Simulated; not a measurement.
**Response to strain in Al2CdS4**

The parent structure is Al₂CdS₄ (space group I-4, No. 82; a = 5.521 Å, c = 10.154 Å). Axes: x, y, z lie along a, b, c of the conventional cell.

Strains are applied to the cell and any free atomic positions relax.

Method: PBEsol, PAW, cutoff 420 eV, scalar-relativistic without spin-orbit coupling.

Notes on the quantities. pressure: mean of the normal stresses, compression positive.

| variant | pressure | electron mass | shortest interatomic distance | band gap |
|---|---|---|---|---|
| base | 0.00 GPa | 0.36 mₑ along c, 0.23 mₑ across (at Γ) | 2.261 Å | 2.82 eV |
| uniaxial strain ε_xx = +0.75 % | -0.29 GPa | 0.35 mₑ along z, 0.23 mₑ across (at Γ) | 2.262 Å | 2.78 eV |
| uniaxial strain ε_xx = +1.50 % | -0.58 GPa | 0.34 mₑ along z, 0.23 mₑ across (at Γ) | 2.263 Å | … |
| uniaxial strain ε_xx = +2.25 % | -0.86 GPa | … | … | 2.68 eV |
| uniaxial strain ε_xx = +3.00 % | -1.13 GPa | 0.32 mₑ along z, 0.23 mₑ across (at Γ) | 2.265 Å | 2.64 eV |

### Question
Some entries are withheld; estimate them.

### Answer

- uniaxial strain ε_xx = +1.50 %, band gap: 2.73 eV
- uniaxial strain ε_xx = +2.25 %, electron mass: 0.33 mₑ along z, 0.23 mₑ across (at Γ)
- uniaxial strain ε_xx = +2.25 %, shortest interatomic distance: 2.264 Å

Masses are band curvatures over ±0.01 Å⁻¹ around the edge. Stability against distortions was not tested.
